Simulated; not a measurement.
Sc, element substitutions

Take Sc in the hcp (Mg type) structure (space group P6_3/mmc, No. 194) as the base.

```xyz
2
Lattice="3.2772 0.0000 0.0000 -1.6386 2.8381 0.0000 0.0000 0.0000 5.0855" Properties=species:S:1:pos:R:3 pbc="T T T"
Sc     0.0000     1.8921     3.8141
Sc     1.6386     0.9460     1.2714
```

Each row replaces one element on all its sites; cell and atoms are relaxed.

Method: PBEsol, PAW, cutoff 420 eV, without spin-orbit coupling, earlier PAW set.

```csv
change,c/a ratio,lattice parameter a
base,1.552,3.277 Å
Sc → Mn,1.617,2.452 Å
Sc → Ce,1.795,3.127 Å
Sc → V,1.802,2.574 Å
Sc → La,1.648,3.641 Å
```

Open 4f shells without U are poorly described, and the f state was not checked. Whether these cells are dynamically stable was not tested. For Mn, V, Ce and La in this form, whether it has been made was not checked. Seeded moments were not kept for Sc → Mn, Sc → Ce and Sc → V. All final runs are without spin polarisation. This is not the structure that Mn has at room temperature and ambient pressure. This is not the structure that V has at room temperature and ambient pressure. Nor is it that of Ce (fcc) or La (double hcp) under these conditions.
